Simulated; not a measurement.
Structure of molten C$_{120}$B$_{12}$ (periodic cell): The frame is taken from the liquid, at a set temperature of 4300 K (mean kinetic temperature of the stretch 4356 K), run with the CHGNet potential and a short-range wall. The volume is set by the preparation, not predicted. It is a model cell: composition and starting density were chosen by hand, and all elements were melted together. Levels lie close to the Fermi energy in this frame, and no moments were tried. The stretch lasted under a few ps.

```
CELL_PARAMETERS angstrom
     10.42840     0.00000     0.00000
      0.00000    10.42840     0.00000
      0.00000     0.00000    10.42840
ATOMIC_POSITIONS crystal
  C  0.71891 0.69946 0.79722
  C  0.29731 0.53208 0.43734
  C  0.49090 0.98574 0.15468
  C  0.86370 0.15849 0.42332
  C  0.34651 0.07989 0.70136
  C  0.70376 0.41316 0.58308
  C  0.67666 0.47272 0.86408
  C  0.54501 0.49840 0.83942
  C  0.36749 0.92293 0.26682
  C  0.57020 0.35692 0.33148
  C  0.91824 0.29070 0.45593
  C  0.77316 0.25460 0.17857
  C  0.98014 0.47576 0.73784
  C  0.36895 0.74391 0.53091
  C  0.09839 0.48783 0.71136
  C  0.01123 0.04606 0.47314
  C  0.18219 0.40075 0.00156
  C  0.90954 0.00353 0.05588
  C  0.14181 0.36625 0.21969
  C  0.85237 0.28167 0.69190
  C  0.16102 0.01516 0.23025
  C  0.05212 0.17304 0.87310
  C  0.30830 0.38150 0.09971
  C  0.17906 0.56509 0.01510
  C  0.99620 0.27807 0.91726
  C  0.79927 0.43162 0.41777
  C  0.80578 0.68940 0.22616
  C  0.21505 0.20410 0.37199
  C  0.51321 0.80543 0.75484
  C  0.14156 0.49782 0.30002
  C  0.43192 0.91207 0.39673
  C  0.95346 0.31832 0.76413
  C  0.71393 0.34712 0.45301
  C  0.33066 0.48708 0.57833
  C  0.67229 0.91780 0.67172
  C  0.16857 0.59681 0.64092
  C  0.03862 0.37941 0.00291
  C  0.72216 0.02758 0.27820
  C  0.83796 0.65185 0.85801
  C  0.92112 0.59608 0.75341
  C  0.49154 0.67533 0.01459
  C  0.59309 0.14517 0.46428
  C  0.52335 0.15261 0.11968
  C  0.88267 0.05495 0.48358
  C  0.42316 0.60494 0.20372
  C  0.86966 0.11629 0.70072
  C  0.01456 0.69229 0.49985
  C  0.45844 0.70069 0.45469
  C  0.99524 0.71581 0.63546
  C  0.77580 0.56281 0.15435
  C  0.52173 0.61644 0.90179
  C  0.94558 0.41732 0.45656
  C  0.89643 0.37873 0.14466
  C  0.59744 0.69570 0.80255
  C  0.30946 0.77486 0.04256
  C  0.75770 0.83358 0.74067
  C  0.25744 0.04294 0.80583
  C  0.60649 0.34747 0.00131
  C  0.99335 0.09869 0.12151
  C  0.54127 0.66448 0.14836
  C  0.31152 0.66905 0.26048
  C  0.44501 0.30038 0.25095
  C  0.90195 0.90348 0.52411
  C  0.34327 0.87354 0.49411
  C  0.85547 0.49265 0.07257
  C  0.42074 0.01988 0.61338
  C  0.80198 0.53350 0.93698
  C  0.67623 0.20768 0.80643
  C  0.83516 0.73356 0.35754
  C  0.10262 0.74766 0.10717
  C  0.63361 0.06294 0.15105
  C  0.64867 0.23545 0.41414
  C  0.19803 0.12788 0.89199
  C  0.07820 0.88100 0.88100
  C  0.80252 0.98593 0.97079
  C  0.06511 0.10669 0.23397
  C  0.27696 0.36907 0.87453
  C  0.56954 0.49276 0.36154
  C  0.68164 0.67629 0.15486
  C  0.95887 0.69298 0.37858
  C  0.90190 0.79330 0.15103
  C  0.78881 0.86411 0.42220
  C  0.67102 0.01161 0.02128
  C  0.96627 0.77856 0.03500
  C  0.57045 0.98006 0.94993
  C  0.45920 0.05028 0.47137
  C  0.55551 0.57564 0.45987
  C  0.24349 0.29165 0.59186
  C  0.96155 0.05374 0.80450
  C  0.62893 0.21785 0.93782
  C  0.52705 0.80718 0.42523
  C  0.98635 0.92694 0.77495
  C  0.49393 0.88981 0.64803
  C  0.42606 0.80457 0.99892
  C  0.61358 0.49597 0.56872
  C  0.20280 0.46622 0.40876
  C  0.20851 0.93336 0.48188
  C  0.03969 0.35718 0.14581
  C  0.68242 0.92789 0.38723
  C  0.15855 0.93397 0.12074
  C  0.89337 0.83703 0.64529
  C  0.30207 0.19428 0.64950
  C  0.75115 0.09850 0.74355
  C  0.07199 0.88301 0.03107
  C  0.42068 0.38613 0.11355
  C  0.04006 0.74883 0.24978
  C  0.21070 0.67256 0.04493
  C  0.77714 0.17603 0.31220
  C  0.72479 0.30429 0.71846
  C  0.41410 0.86613 0.86800
  C  0.88511 0.22653 0.12950
  C  0.28615 0.89836 0.81384
  C  0.30997 0.81707 0.18651
  C  0.07166 0.92290 0.47486
  C  0.15121 0.22158 0.28223
  C  0.49610 0.91429 0.04079
  C  0.24941 0.31836 0.46299
  C  0.52105 0.13461 0.99020
  C  0.17261 0.80494 0.80220
  C  0.30605 0.22548 0.88621
  B  0.33212 0.62310 0.58200
  B  0.21480 0.42569 0.65249
  B  0.81134 0.97046 0.82913
  B  0.12840 0.76791 0.67271
  B  0.86270 0.91700 0.17109
  B  0.69293 0.05301 0.58589
  B  0.94939 0.74849 0.89575
  B  0.45169 0.45297 0.68955
  B  0.66412 0.37491 0.14652
  B  0.18006 0.69929 0.23381
  B  0.03952 0.53858 0.39657
  B  0.15735 0.06523 0.37880
```

The numbers are results of PBE-D3(BJ), scalar-relativistic without spin-orbit coupling (plane waves to 420 eV, PAW), not measurements. Sampling: one k-point at (1/4, 1/4, 1/4); Fermi-Dirac width 0.1 eV; no spin polarisation. One k-point is coarse where levels lie close to the Fermi energy, as here: forces can move by some tenths of an eV/Å on a denser mesh.

**Question.** What static pressure (without the ions' kinetic part) does the frame have on this sampling and cutoff?

**Answer.** -0.64 GPa

**Question.** Predict the force on each atom.

**Answer.** 
```csv
atom,Fx,Fy,Fz
C1,5.74,5.69,-1.41
C2,7.89,3.99,6.04
C3,-2.64,-0.16,2.76
C4,-1.01,12.23,-6.16
C5,-2.88,3.05,0.80
C6,-0.19,-3.72,1.17
C7,2.63,-2.37,3.73
C8,-0.10,-1.66,-1.49
C9,4.05,-0.84,-4.30
C10,-1.98,0.80,-4.31
C11,-0.24,-2.21,-0.09
C12,-2.27,1.27,5.05
C13,-5.33,-1.11,3.26
C14,-3.88,1.55,1.93
C15,10.14,3.02,-5.68
C16,6.10,-0.24,-1.42
C17,5.81,5.79,-3.66
C18,0.99,1.60,3.41
C19,1.02,0.14,4.18
C20,4.01,-5.35,0.06
C21,1.36,-4.04,-1.76
C22,3.50,-6.48,-0.31
C23,-14.82,-0.05,-3.45
C24,-1.01,-10.32,-2.70
C25,-2.07,3.09,-2.08
C26,6.48,1.70,-0.33
C27,-1.90,1.49,-0.79
C28,8.78,-0.02,13.97
C29,-3.23,2.01,1.86
C30,-2.98,-3.78,-4.08
C31,0.13,2.99,0.68
C32,-0.36,4.92,2.54
C33,-0.80,-1.07,4.24
C34,4.24,-1.88,3.86
C35,-2.92,1.36,-3.19
C36,-1.09,0.24,2.49
C37,4.36,-2.94,1.67
C38,-0.24,0.42,-3.09
C39,-0.52,-2.41,-1.07
C40,0.88,0.09,-1.40
C41,0.95,-0.20,-0.19
C42,-6.59,-11.69,8.04
C43,-1.10,-2.18,5.56
C44,3.21,-7.04,6.40
C45,1.81,3.05,2.44
C46,3.54,3.93,0.52
C47,1.19,-2.33,-1.42
C48,9.67,-4.00,-2.73
C49,-3.62,0.62,-0.02
C50,-1.85,4.31,0.84
C51,0.46,0.26,-1.06
C52,-1.66,1.49,-2.68
C53,2.22,-2.71,-0.52
C54,-7.16,2.50,0.33
C55,-3.05,0.58,6.40
C56,1.81,0.90,-2.44
C57,2.94,-5.33,-1.17
C58,2.06,0.25,-0.44
C59,-6.89,4.63,-0.74
C60,-0.85,-1.58,-0.38
C61,4.95,-0.81,-1.70
C62,3.14,0.83,-2.59
C63,-3.90,-0.74,-3.12
C64,-7.87,-0.36,0.89
C65,-2.86,-0.60,-2.52
C66,4.29,-5.46,-1.79
C67,-2.74,-1.80,-0.76
C68,0.76,-0.04,-1.11
C69,-3.56,2.77,0.97
C70,-3.38,-2.39,-2.25
C71,-0.91,-2.53,2.61
C72,2.72,8.62,-6.52
C73,-0.70,3.15,-1.45
C74,-1.56,-4.63,-1.94
C75,-1.67,1.69,3.23
C76,1.47,2.81,-3.31
C77,-0.54,-4.00,1.42
C78,-2.40,-1.70,-0.94
C79,-0.40,-2.86,0.50
C80,2.23,-0.31,0.84
C81,-0.79,-6.79,4.32
C82,5.88,-7.73,0.64
C83,9.07,0.35,1.27
C84,2.81,-2.11,-0.36
C85,-4.93,1.40,-2.44
C86,2.38,1.89,0.80
C87,-0.16,-0.80,1.10
C88,0.71,-1.25,0.50
C89,0.25,3.93,-4.41
C90,-3.69,2.84,-2.01
C91,2.62,5.41,-3.14
C92,0.31,0.89,2.19
C93,4.77,1.09,1.83
C94,3.10,1.21,-4.14
C95,-6.45,4.51,1.00
C96,-2.05,-7.66,-0.04
C97,-0.33,-0.51,-0.93
C98,-5.44,1.46,-5.22
C99,-1.18,1.41,-1.76
C100,1.12,1.11,2.46
C101,1.62,0.16,3.68
C102,-0.39,1.23,0.43
C103,-5.92,-3.04,2.81
C104,0.20,1.57,-2.69
C105,9.19,-1.81,4.91
C106,0.30,-0.88,1.20
C107,1.78,7.29,-0.18
C108,-2.74,-3.53,0.08
C109,-1.97,4.04,-0.51
C110,1.34,-2.90,-4.47
C111,4.07,-0.55,-3.87
C112,-1.07,-0.09,1.68
C113,0.86,0.21,1.70
C114,-0.34,0.44,2.53
C115,-9.71,6.29,-13.89
C116,-1.41,0.48,2.66
C117,-3.53,-2.65,-4.82
C118,2.60,0.90,-5.71
C119,2.08,3.89,0.62
C120,-3.25,4.30,0.13
B121,-4.74,2.96,1.47
B122,0.07,-1.26,2.00
B123,-1.10,-0.70,-1.09
B124,0.45,-3.95,0.72
B125,-3.25,7.36,0.96
B126,-1.81,-1.49,1.09
B127,-0.22,0.36,1.80
B128,1.85,1.49,-0.58
B129,0.60,-2.16,-0.12
B130,-2.41,0.70,2.34
B131,-2.93,-0.49,1.88
B132,1.96,-2.67,3.49
```
(forces in eV/Å)
